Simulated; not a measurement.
Take BaTiO₃ (space group R3m, No. 160; a = 5.6353 Å, c = 6.9259 Å (hexagonal axes)) as the base.

One thing is altered: a hydrostatic pressure of 0.3 GPa.

Levels (PAW, earlier PAW set): PBEsol (420 eV, without spin-orbit coupling); HSE06 (420 eV, scalar-relativistic without spin-orbit coupling); PBEsol+SOC (420 eV, noncollinear with spin-orbit coupling).

One geometry, relaxed with PBEsol, under each level:

| level | band gap | lowest conduction level above the VBM at special points | electron mass | hole mass | pressure |
|---|---|---|---|---|---|
| PBEsol | 2.30 eV | Γ 2.30 eV; L 2.46 eV; S₂ 3.90 eV | – | 2.3 mₑ along k, 1.2 mₑ across (at T) | 0.30 GPa |
| HSE06 | 3.79 eV | Γ 3.79 eV; L 3.97 eV; S₂ 5.53 eV | – | – | – |
| PBEsol+SOC | 2.29 eV | Γ 2.29 eV; L 2.46 eV; S₂ 3.89 eV; S₀ 3.89 eV | 0.78 mₑ along c, 1.1 mₑ across (at Γ) | 2.0 mₑ along k, 1.2 mₑ across (at H₀) | 0.30 GPa |

Single points use the geometry relaxed with PBEsol. HSE06 gaps are upper bounds (no full band path). Differences between runs with and without spin-orbit coupling are approximate. Load acts through the strain it causes; cell and atoms are relaxed under it. Effective masses come from finite differences of ±0.01 Å⁻¹. Along k means along the line from Γ to the band edge. H₀ lies almost at a point equivalent to T, but in another direction from Γ, so the change of label and of the hole mass along k is no measure of spin-orbit coupling. Whether these cells are dynamically stable was not tested. The runs without spin-orbit coupling are not spin-polarised. This is not the structure that BaTiO3 has at room temperature and ambient pressure.
